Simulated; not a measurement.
The program is run on a sheet of SnSe2 (3 atoms in the cell), and the run fails. The aim is a self-consistent single point with DFT, PBE, plane waves, PAW files.

Cell that was meant: a = 3.8121 Å, b = 3.8121 Å, c = 17.0997 Å, α = 90.00°, β = 90.00°, γ = 120.00°.

Part of the input:

```yaml
  pseudopotentials:
    paw: { folder: ./paw }
    kind: paw
SCF:
  occupations:
    method: fermi_dirac
    width: 0.136 eV
```

Output (repeated stretches shortened):

```
Error: YAML parse error: error: line 20 column 1: unknown field `SCF`, expected one of crystal, accuracy, basis, kpoints, hamiltonian, magnetization, projection, total_charge, correlation, batch, efield, external_charges, scf, relax, neb, saddle, md, ramp, phonons, dielectric, real_time, elastic, magnetic_configurations, gw, evaluate, workflow, output, checkpoint, execution
  --> <input>:20:1
   |
18 |     paw: { folder: ./paw }
19 |     kind: paw
20 | SCF:
   | ^ unknown field `SCF`, expected one of crystal, accuracy, basis, kpoints, hamiltonian, magnetization, projection, total_charge, correlation, batch, [...]
21 |   occupations:
22 |     method: fermi_dirac
   |
```

Question: From the messages shown, name the fault and mend the input.

Answer: The program does not know the word SCF. To fix it, write scf. The program stopped before any SCF iteration.

The sound input it was made from differs as follows (other fixes are possible):
```diff
-SCF:
+scf:
```

With that input, the run converged in 8 iterations: free energy E − TS (on the zero of these files) -16963.4291 eV; gap on the k-point mesh 1.00 eV; pressure averaged over the cell with its vacuum 1.36 GPa; largest force (vector length) 0.636 eV/Å (DFT, PBE, plane waves, PAW files).

On the sound input: the starting cell was generated: these elements placed on a structure prototype, without a prior relaxation; it need not be a known phase or ordering of this composition. Its lattice was rescaled in the plane by a random factor within 2.5 % of one.

Keys are those of the program.
